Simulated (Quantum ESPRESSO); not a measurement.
Worked example: self-consistent single point of TiSi₂ (C2, 6 atoms in the cell) in Quantum ESPRESSO.

Method: PBE, GBRV 1.5 ultrasoft (PBE) pseudopotentials (plane waves; Quantum ESPRESSO).

```
CELL_PARAMETERS angstrom
      0.00000     4.12987     4.27569
      2.39668     0.00000     4.27569
      2.39668     4.12987     0.00000
ATOMIC_POSITIONS crystal
  Ti 0.50585 0.50585 0.49415
  Ti 0.75000 0.75000 0.75000
  Si 0.83743 0.16257 0.83743
  Si 0.16257 0.83743 0.16257
  Si 0.41257 0.08743 0.41257
  Si 0.08743 0.41257 0.08743
```

Reference input (self-consistent single point, DFT, PBE, plane waves, GBRV 1.5 ultrasoft (PBE) pseudopotentials): ecutwfc = 50 Ry; ecutrho = 400 Ry; occupations = smearing; smearing = gaussian; degauss = 0.0073499 Ry; potentials = {Ti: ti_pbe_v1.4.uspp.F.UPF, Si: si_pbe_v1.uspp.F.UPF}; K_POINTS = automatic 4 4 4 0 0 0; conv_thr = 1e-09 Ry; mixing_beta = 0.3. This run's input differs from it in these lines:

```diff
@@ -15,4 +15,4 @@
  occupations = 'smearing'
- smearing = 'gaussian'
- degauss = 0.0073499
+ smearing = 'methfessel-paxton'
+ degauss = 0.073499
 /
@@ -33,3 +33,3 @@
 K_POINTS {automatic}
-4 4 4  0 0 0
+7 7 7  0 0 0
 CELL_PARAMETERS {angstrom}
```

Log, with long lists cut:

```
     Self-consistent Calculation

     iteration #  1     ecut=    50.00 Ry     beta= 0.30

     Threshold (ethr) on eigenvalues was too large:
     Diagonalizing with lowered threshold

     negative rho (up, down):  2.360E-03 0.000E+00

     total energy              =    -277.11495898 Ry
     estimated scf accuracy    <       0.28363060 Ry

     iteration #  2     ecut=    50.00 Ry     beta= 0.30

     negative rho (up, down):  2.005E-03 0.000E+00

     total energy              =    -277.12361322 Ry
     estimated scf accuracy    <       0.05948260 Ry

     iteration #  3     ecut=    50.00 Ry     beta= 0.30

     negative rho (up, down):  1.613E-03 0.000E+00

     total energy              =    -277.12391579 Ry
     estimated scf accuracy    <       0.01419857 Ry

   [... 10 blocks of this kind left out ...]

     iteration # 14     ecut=    50.00 Ry     beta= 0.30

     negative rho (up, down):  1.339E-03 0.000E+00

     total energy              =    -277.12696063 Ry
     estimated scf accuracy    <          1.4E-09 Ry

     iteration # 15     ecut=    50.00 Ry     beta= 0.30

     negative rho (up, down):  1.339E-03 0.000E+00
     End of self-consistent calculation

     Number of k-points >= 100: set verbosity='high' to print the bands.

     the Fermi energy is    12.5226 ev

!    total energy              =    -277.12696062 Ry
     estimated scf accuracy    <          2.3E-10 Ry
     smearing contrib. (-TS)   =       0.01494641 Ry
     internal energy E=F+TS    =    -277.14190703 Ry

     convergence has been achieved in  15 iterations

     negative rho (up, down):  1.339E-03 0.000E+00

     Forces acting on atoms (cartesian axes, Ry/au):

     atom    1 type  1   force =     0.00000000    0.00000000   -0.02840947
     atom    2 type  1   force =     0.00000000    0.00000000    0.00290881
     atom    3 type  2   force =    -0.00005807   -0.00032167    0.00151834
     atom    4 type  2   force =     0.00005807    0.00032167    0.00151834
   [... lines left out ...]
     Total force =     0.033863     Total SCF correction =     0.000003
   [... lines left out ...]

     negative rho (up, down):  1.339E-03 0.000E+00
          total   stress  (Ry/bohr**3)                   (kbar)     P=        5.26
   0.00003789  -0.00003855   0.00000000            5.57       -5.67        0.00
  -0.00003855   0.00002250  -0.00000000           -5.67        3.31       -0.00
   0.00000000   0.00000000   0.00004694            0.00        0.00        6.91

   JOB DONE.
```

The run converged in 15 iterations. Against the reference run the free energy rises by 22.9 meV/atom, the pressure goes from 0.63 to 0.53 GPa and the largest force goes from 0.686 to 0.730 eV/Å. The full log also holds: “c_bands:  2 eigenvalues not converged”.

The starting cell comes from a database of computed structures (which also holds hypothetical and non-ambient phases and stackings), without a prior relaxation at this level. Its lattice was rescaled by up to half a per cent. One atom was moved a little off its site on purpose. Spin polarisation is off.

Cost on one core of a shared machine: roughly 8 min.
